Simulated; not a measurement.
Given:

```
CELL_PARAMETERS angstrom
      4.13500     0.00000     0.00000
      0.00000     4.13500     0.00000
      0.00000     0.00000     4.11414
ATOMIC_POSITIONS crystal
  Ba 0.50000 0.50000 0.50000
  Sn 0.00000 0.00000 0.00000
  O  0.00000 0.50000 0.00000
  O  0.50000 0.00000 0.00000
  O  0.00000 0.00000 0.50000
```

Level of theory: PBEsol with spin-orbit coupling, rigid bands (plane waves, PAW). Condition of this run: biaxial stress xx = yy = -1 GPa (compression positive) (the target of the relaxation). How the cell was made: cell and atoms relaxed with PBEsol, then loaded as said.

Question: What conductivity effective mass do dilute holes have at 300 K?

Answer: 2.0 (x), 2.0 (y), 1.78 (z) mₑ.

Question: Predict the electron conductivity mass (n e² τ/σ) at 300 K, by direction if it differs.

Answer: 0.166 mₑ.

Question: And the band gap?

Answer: 0.80 eV at this level; semilocal functionals usually fall short of the measured gap.

Rigid bands, one relaxation time for all states, no polarons.
